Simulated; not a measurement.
The reference is GaSb in the zinc blende structure (space group F-43m, No. 216; a = 6.132 Å). Axes: x, y, z lie along the cube axes.

Structures relaxed with r2SCAN, PAW, 500 eV (scalar-relativistic without spin-orbit coupling).

Base:

Simulated powder pattern, Co Kα, λ = 1.79026 Å (kinematic, ideal powder, no thermal factors, no anomalous dispersion; the 8 strongest lines at most, above 2 %, up to 2θ = 90°):

| 2θ (°) | I/Imax (%) | hkl |
|---|---|---|
| 29.29 | 100 | (111) |
| 33.95 | 5.8 | (200) |
| 48.77 | 71 | (220) |
| 57.91 | 45 | (311) |
| 71.45 | 12 | (400) |
| 79.03 | 19 | (331) |
| 81.50 | 2.1 | (420) |

Modification: biaxial strain −2.16 %, plane normal [001], relaxed out of plane (Cartesian); in-plane vectors clamped, the third vector and the atoms free.

Task: Where do the lines fall after the change?

Result: 
Simulated powder pattern, Co Kα, λ = 1.79026 Å (kinematic, ideal powder, no thermal factors, no anomalous dispersion; the 8 strongest lines at most, above 2 %, up to 2θ = 90°):

| 2θ (°) | I/Imax (%) | hkl |
|---|---|---|
| 29.56 | 100 | (111) |
| 48.89 | 48 | (202) |
| 49.92 | 23 | (220) |
| 57.24 | 16 | (1 1 3) |
| 59.09 | 29 | (311) |
| 73.28 | 7.3 | (400) |
| 79.34 | 13 | (313) |
| 80.93 | 6.0 | (331) |

The indices refer to the base's conventional cell; one index is shown for lines that coincide. The space group is now I-4m2 (No. 119).

Whether these cells are dynamically stable was not tested.
